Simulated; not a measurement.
Take CdS in the wurtzite structure (space group P6_3mc, No. 186; a = 4.1636 Å, c = 6.7672 Å) as the base.

The other end (x = 1) is ZnS in the wurtzite structure (space group P6_3mc, No. 186): 19.59 Å³/atom, gap 2.78 eV.

Computed with r2SCAN (PAW, no spin-orbit coupling).

Zn replaces a fraction x of Cd; each row is one arrangement (x, atoms in the cell, starting space group or random), fully relaxed.

One change was made to it. Results:

The mean first-shell distances comes out as Cd–S 2.518 Å (end compound 2.544 Å), Zn–S 2.368 Å (end compound 2.333 Å); the valence-band top at Γ (three highest levels, from the VBM) changes from 0.00, 0.00, -0.04 eV to 0.00, -0.06, -0.13 eV; the volume per atom drops by 3.044 Å³ (25.40 Å³ → 22.35 Å³); the mixing energy comes out as +26 meV/atom.

### Question
Which change produced these results?
(A) x(Zn) = 0.667, 12 atoms, P6_3mc
(B) x(Zn) = 0.5, 12 atoms, Cm (arrangement A)
(C) x(Zn) = 0.667, 12 atoms, Cm (arrangement B)
(D) x(Zn) = 0.667, 12 atoms, Cm (arrangement A)

### Answer
B, x(Zn) = 0.5, 12 atoms, Cm (arrangement A). For comparison, the mean first-shell distances in the other runs: x(Zn) = 0.667, 12 atoms, P6_3mc gives Cd–S 2.499 Å (end compound 2.544 Å), Zn–S 2.363 Å (end compound 2.333 Å); x(Zn) = 0.667, 12 atoms, Cm (arrangement B) gives Cd–S 2.503 Å (end compound 2.544 Å), Zn–S 2.360 Å (end compound 2.333 Å); x(Zn) = 0.667, 12 atoms, Cm (arrangement A) gives Cd–S 2.503 Å (end compound 2.544 Å), Zn–S 2.360 Å (end compound 2.333 Å).

These are small ordered cells, not random alloys; other orderings at the same x differ. Stability against distortions was not tested.
